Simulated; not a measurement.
**A worked fit of the energy of slabs against their depth, with one run withheld: the (100) slab of TiO2 (cut from a parent of space group no. 136; 12 atoms in the cell)**

```xyz
12
Lattice="4.5762 0.0000 0.0000 0.0000 2.9511 0.0000 0.0000 0.0000 22.6490" Properties=species:S:1:pos:R:3 pbc="T T T"
Ti     0.0000     0.0000    10.1804
Ti     2.2881     1.4756     7.8923
O      1.3958     0.0000     7.0000
O      0.8924     1.4756     9.2881
O      3.6839     1.4756    11.0728
O      3.1805     0.0000     8.7847
Ti     0.0000     0.0000    14.7567
Ti     2.2881     1.4756    12.4685
O      1.3958     0.0000    11.5762
O      0.8924     1.4756    13.8643
O      3.6839     1.4756    15.6490
O      3.1805     0.0000    13.3609
```
(The smallest cell of the table.)

Level of theory: PBE (plane waves, PAW).

Base settings: basis.ecutwfc = 420 eV; kpoints.mp_grid.grid = 4 7 1; hamiltonian.xc = pbe; hamiltonian.pseudopotentials = {kind: paw} (the program's default PAW files); scf.occupations.method = fermi_dirac; scf.occupations.width = 0.05 eV.

The starting cell has typed, rounded lattice constants, without a prior relaxation at this level. The slab is cut from that crystal, and its faces are unrelaxed. Its lattice was rescaled by up to half a per cent. Spin polarisation is off, though cut faces can carry moments; a gap of a slab can lie between surface states. Forces in the cell shown exceed 1 eV/Å.

Deep slabs follow E = 2Aγ + N·e, so a straight line through E against N gives the surface energy without a separate bulk run; a round N·e is taken off to keep the numbers short. The area A is 13.505 Å².

```
atoms N  E − N·(-1212.812 eV) (eV)
-------  -------------------------
12                          1.5357
18                          1.1538
24                               ?
30                          0.3863
36                          0.0024
```

Question: Fit the line to the 4 rows given and predict the withheld one.

Answer: Means: x̄ = 24.000, ȳ = 0.76955. Σ(x − x̄)(y − ȳ) = -23.00 and Σ(x − x̄)² = 360.0, so b = -0.06390 and a = ȳ − b·x̄ = 2.3031; γ = a/2A = 1.366 J/m² (unrelaxed) and e = -1212.8759 eV per atom. The largest residual of the fitted rows is 0.00090. At x = 24 the line gives 0.7695 eV. The run gave 0.7695 eV, a miss of 0.0000 eV. The table is a window of a longer ladder. The rows were chosen because the form fits them, the withheld one included, so this shows the method and is no test of the form.

Left out of this page: 1 run of the series outside the window shown, repeating another row's setting, or not comparable.

Keys are those of the program.
